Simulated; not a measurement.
**A computed series for Fe2O3: pressure series**

Start from Fe2O3 in the corundum structure (space group R-3c, No. 167; a = 4.772 Å, c = 13.311 Å (hexagonal axes); ferromagnetic and low-spin, about 0.86 μB on each Fe).

Cell and atoms are relaxed at each pressure.

Level of theory: PBE, PAW, 420 eV (no SOC).

| pressure (GPa) | volume per atom (Å³/atom) |
|---|---|
| 0 | 8.751 |
| 0.3 | 8.741 |
| 0.7 | ? |
| 1.5 | 8.701 |
| 3 | 8.652 |
| 5 | 8.589 |

### Question
Fit the third-order Birch–Murnaghan form P(V) = (3B₀/2)[(V₀/V)^(7/3) − (V₀/V)^(5/3)]·[1 + (3/4)(B₀′ − 4)((V₀/V)^(2/3) − 1)] (squares taken in P) to the rows shown and predict the withheld row.

### Answer
Least squares on the printed values gives V₀ = 8.751 Å³/atom, B₀ = 258 GPa, B₀′ = 3.8; this predicts 8.727 Å³/atom, and the run gives 8.728 Å³/atom, in agreement.

Load acts through the strain it causes; cell and atoms are relaxed under it. Stability against distortions was not tested. No other phases were tried under pressure. No Hubbard U is applied and the magnetic state is the run's own (Fe2O3 ferromagnetic); antiferromagnetic orders, which fit in the same primitive cell, and high-spin states are not shown and can change the volume, the stiffness and the gap. In its common phase, real Fe2O3 is a high-spin antiferromagnetic insulator at low temperature, with a clearly larger volume, so V₀ and B₀ here belong to the low-spin state and not to real hematite.
